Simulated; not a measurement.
**Surface energy of the BaO(100) slab, the mean of its two faces: levels of theory**

Consider the surface energy of the BaO(100) slab, the mean of its two faces. Reaction: 7 BaO (rock salt) → cell A.

A: a slab of BaO (rock salt, Fm-3m) cut along (100), 14 atoms, square cell of 3.94 Å (15.5 Å²), symmetry P4/mmm, 16.7 Å thick under 16 Å of vacuum, in-plane vectors held at the crystal's; planes from bottom to top: BaO × 7; all atoms within 0.5 Å of the crystal's sites, so no reconstruction; spin state with PBE: run without spin.

Setting: static, neutral cells (PAW) whose structures rest at the PBE level. The program runs with its PAW set soft_1. Other levels take these structures. HSE06 runs on coarser k-point meshes, mended by the PBE difference between the two meshes. The lattices are those relaxed with PBE, so at other levels the solids can be strained, which adds to the spread. A dispersion term (D3(BJ), or D4 for r2SCAN) was computed beside these levels and is taken off wherever the name lacks it. The runs are scalar-relativistic, without spin-orbit coupling.

| Method | value (J/m²) |
|---|---|
| PBE | 0.31 |
| PBE+D3(BJ) | [?] |
| LDA | 0.47 |
| PBEsol | 0.38 |
| RPBE | 0.21 |
| HSE06+D3(BJ) | 0.73 |

Q: Some entries are withheld; supply them.

A: 
- PBE+D3(BJ), value (J/m²): 0.53

The levels span 0.52 J/m², from RPBE (0.21) to HSE06+D3(BJ) (0.73).

Rough cost of one single point on cell A, against PBEsol's on the same shared machine and with each level's own mesh and cutoff: HSE06 about 10 times (HSE06 on a 4×4×1 mesh, the others on 8×8×1).
